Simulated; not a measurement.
Cell and atoms of amorphous Si₂₄O₅₁Ga₂:

```yaml
crystal:
  lattice:
    - [10.40268, -0.45560, 0.02921]
    - [-0.45560, 10.42196, 0.15525]
    - [0.02921, 0.15525, 10.61119]
  atoms:
    - { symbol: Si, position: [0.71737, 0.89501, 0.09798] }
    - { symbol: Si, position: [0.38987, 0.78558, 0.72782] }
    - { symbol: Si, position: [0.40969, 0.34873, 0.29799] }
    - { symbol: Si, position: [0.84477, 0.15167, 0.98129] }
    - { symbol: Si, position: [0.86487, 0.25301, 0.39265] }
    - { symbol: Si, position: [0.22410, 0.88726, 0.32538] }
    - { symbol: Si, position: [0.93012, 0.38616, 0.12959] }
    - { symbol: Si, position: [0.89300, 0.67124, 0.02076] }
    - { symbol: Si, position: [0.30864, 0.65596, 0.48680] }
    - { symbol: Si, position: [0.34472, 0.25890, 0.55866] }
    - { symbol: Si, position: [0.10752, 0.89713, 0.73404] }
    - { symbol: Si, position: [0.09382, 0.09116, 0.49160] }
    - { symbol: Si, position: [0.51849, 0.04198, 0.60004] }
    - { symbol: Si, position: [0.52027, 0.60991, 0.27352] }
    - { symbol: Si, position: [0.86681, 0.68562, 0.72163] }
    - { symbol: Si, position: [0.22951, 0.42733, 0.10505] }
    - { symbol: Si, position: [0.18347, 0.72848, 0.09204] }
    - { symbol: Si, position: [0.46057, 0.77039, 0.01138] }
    - { symbol: Si, position: [0.69217, 0.00357, 0.36772] }
    - { symbol: Si, position: [0.34152, 0.09610, 0.16081] }
    - { symbol: Si, position: [0.65364, 0.23344, 0.78817] }
    - { symbol: Si, position: [0.39183, 0.24429, 0.93494] }
    - { symbol: Si, position: [0.16572, 0.39460, 0.58998] }
    - { symbol: Si, position: [0.87458, 0.40044, 0.64035] }
    - { symbol: O, position: [0.79873, 0.76512, 0.09363] }
    - { symbol: O, position: [0.98246, 0.17290, 0.91347] }
    - { symbol: O, position: [0.43697, 0.13287, 0.03734] }
    - { symbol: O, position: [0.52223, 0.28791, 0.84589] }
    - { symbol: O, position: [0.07908, 0.37534, 0.08227] }
    - { symbol: O, position: [0.98995, 0.79028, 0.69571] }
    - { symbol: O, position: [0.56282, 0.00387, 0.45940] }
    - { symbol: O, position: [0.40781, 0.20022, 0.26131] }
    - { symbol: O, position: [0.64647, 0.66393, 0.35337] }
    - { symbol: O, position: [0.92540, 0.35232, 0.28253] }
    - { symbol: O, position: [0.34768, 0.96198, 0.24961] }
    - { symbol: O, position: [0.42793, 0.34370, 0.45296] }
    - { symbol: O, position: [0.19314, 0.53288, 0.51451] }
    - { symbol: O, position: [0.84388, 0.65919, 0.87354] }
    - { symbol: O, position: [0.82263, 0.01421, 0.06046] }
    - { symbol: O, position: [0.27021, 0.39463, 0.25160] }
    - { symbol: O, position: [0.82500, 0.34738, 0.50459] }
    - { symbol: O, position: [0.33602, 0.36904, 0.01102] }
    - { symbol: O, position: [0.58781, 0.87572, 0.00843] }
    - { symbol: O, position: [0.02714, 0.35935, 0.65397] }
    - { symbol: O, position: [0.76583, 0.34831, 0.74455] }
    - { symbol: O, position: [0.62124, 0.14669, 0.66338] }
    - { symbol: O, position: [0.52568, 0.45462, 0.24933] }
    - { symbol: O, position: [0.31377, 0.81518, 0.03761] }
    - { symbol: O, position: [0.10073, 0.01700, 0.62594] }
    - { symbol: O, position: [0.29916, 0.36261, 0.66180] }
    - { symbol: O, position: [0.14261, 0.00262, 0.38131] }
    - { symbol: O, position: [0.39479, 0.62215, 0.36668] }
    - { symbol: O, position: [0.19441, 0.10285, 0.11215] }
    - { symbol: O, position: [0.72014, 0.14244, 0.88822] }
    - { symbol: O, position: [0.04668, 0.72267, 0.01678] }
    - { symbol: O, position: [0.39267, 0.67699, 0.61637] }
    - { symbol: O, position: [0.65809, 0.93211, 0.23558] }
    - { symbol: O, position: [0.18874, 0.24048, 0.50297] }
    - { symbol: O, position: [0.73648, 0.72360, 0.64804] }
    - { symbol: O, position: [0.24309, 0.82712, 0.72647] }
    - { symbol: O, position: [0.48800, 0.91200, 0.68607] }
    - { symbol: O, position: [0.88361, 0.52974, 0.09568] }
    - { symbol: O, position: [0.44225, 0.72558, 0.86184] }
    - { symbol: O, position: [0.83010, 0.27763, 0.06866] }
    - { symbol: O, position: [0.09300, 0.94619, 0.87299] }
    - { symbol: O, position: [0.78981, 0.91354, 0.44254] }
    - { symbol: O, position: [0.89985, 0.55438, 0.65035] }
    - { symbol: O, position: [0.38522, 0.11749, 0.58882] }
    - { symbol: O, position: [0.23199, 0.58370, 0.09382] }
    - { symbol: O, position: [0.14783, 0.78828, 0.22855] }
    - { symbol: O, position: [0.25254, 0.79385, 0.44837] }
    - { symbol: O, position: [0.49764, 0.67406, 0.13200] }
    - { symbol: O, position: [0.96427, 0.15456, 0.45273] }
    - { symbol: O, position: [0.74576, 0.15507, 0.34489] }
    - { symbol: O, position: [0.27446, 0.18158, 0.85250] }
    - { symbol: Ga, position: [0.71794, 0.75300, 0.48180] }
    - { symbol: Ga, position: [0.13500, 0.10231, 0.94356] }
```

Methods: PBE, scalar-relativistic without spin-orbit coupling; r2SCAN, scalar-relativistic without spin-orbit coupling; HSE06, scalar-relativistic without spin-orbit coupling. Neutral PBE cell, which sets geometry, pressure and energy: sampling: a 2×2×2 Γ-centred mesh; Fermi-Dirac width 0.02 eV; no spin polarisation. Exact exchange is cut at the faces of this 10 Å cell, which leaves hybrid gaps a finite-size error.

It comes from a melt-quench run on a machine-learned potential (CHGNet), relaxed afterwards by DFT. O atoms were pushed apart under 1.9 Å during the dynamics, to hinder bonds among them. The hot cell started wider than the set density and was brought back towards it in steps. It is the lowest in DFT energy of 2 quenches. It is a model cell: composition and starting density were chosen by hand, and all elements were melted together. No dispersion term was used. Its density started from a set value of 2.36 and ended at 2.36 g/cm³. The simulated quench (nominally 320 K/ps over its main leg) is rapid and tends to freeze in more defects than a deposited or slowly cooled glass has. A cell of this size samples the disorder only roughly. The volume was held where the preparation left it and the shape relaxed.

Give the pressure, the energy against reference phases and the spacing of the highest filled and lowest empty levels.


| Item | Result |
|---|---|
| Pressure on a 2×2×2 Γ-centred mesh | -2.32 GPa |
| Largest force and stress component on that mesh (the relaxation ran on the zone centre alone) | 0.03 eV/Å and 2.3 GPa |
| Energy relative to alpha cristobalite + beta Ga2O3 (lowest mix at this level among the phases computed, not always the ambient ones) | 0.134 eV/atom |
| Level gap on a 2×2×2 Γ-centred mesh (PBE) | 3.47 eV |
| Level gap at the zone centre (PBE) | 3.47 eV |
| Level gap at the zone centre (r2SCAN) | 4.07 eV |
| Level gap at the zone centre (HSE06) | 5.30 eV |
| Distance between the nearest levels spread over more than a fifth of the atoms or a third of the atoms of their main element (six at least) (PBE, zone centre) | 4.39 eV |

At PBE and the zone centre, how localised are the states just below and above the Fermi level (participation number: the atoms over which a state spreads)?

The highest filled state is spread over 3.5 atoms' worth, largest on O26, with weights by element (charge in smoothed Voronoi cells) O 0.95, Si 0.04, Ga 0.01. The lowest empty state is spread over 9.9 atoms' worth, largest on Ga76, with weights by element (charge in smoothed Voronoi cells) O 0.57, Ga 0.27, Si 0.15.

At PBE the levels at the filled edge of the gap are localised (band-tail or defect states), and the nearest spread-out levels lie 4.4 eV apart at the zone centre.

Cut-offs for bonds: Si-Si 2.60 Å, Si-O 2.04 Å, Si-Ga 2.56 Å, O-O 1.58 Å, O-Ga 2.26 Å, Ga-Ga 2.68 Å. Two cations that share two anions don't count as bonded, nor two that share one unless they lie closer than Si-Si 2.38 Å, Si-Ga 2.49 Å, Ga-Ga 2.61 Å.

Added carriers, by PBE, scalar-relativistic without spin-orbit coupling on the zone centre alone. Charged cells keep the cell fixed and stand in a uniform background, with no image correction, at a width of 0.01 eV; where the count is odd the moment is locked at 1 μB, unless the neutral cell bore moments. Each starts from the undistorted neutral geometry alone. PBE's self-interaction favours spread-out carriers, so it can miss traps that a hybrid finds.

What happens at PBE when the cell takes an extra electron and the atoms relax?

Relaxation lowers the charged cell by 0.72 eV. The largest moves are Ga76 0.66 Å, O33 0.18 Å, O67 0.15 Å, O72 0.11 Å. The level that holds the added charge spreads over 3.1 atoms' worth, most on Ga76 (weight 0.54): a localised (trapped) carrier, which neighbours of that atom can share. No bond crosses its cut-off with a change of over 0.15 Å (metal-metal contacts aside). Made neutral again at that geometry, the cell lies +1.35 eV from the neutral start.

What happens at PBE when the cell takes a hole and the atoms relax?

Relaxation lowers the charged cell by 0.28 eV. The largest moves are O64 0.21 Å, O26 0.20 Å, O60 0.17 Å, O65 0.17 Å. The level that was emptied spreads over 3.8 atoms' worth, most on O65 (weight 0.36): a localised (trapped) carrier, which neighbours of that atom can share. No bond crosses its cut-off with a change of over 0.15 Å (metal-metal contacts aside). Made neutral again at that geometry, the cell lies +0.74 eV from the neutral start.
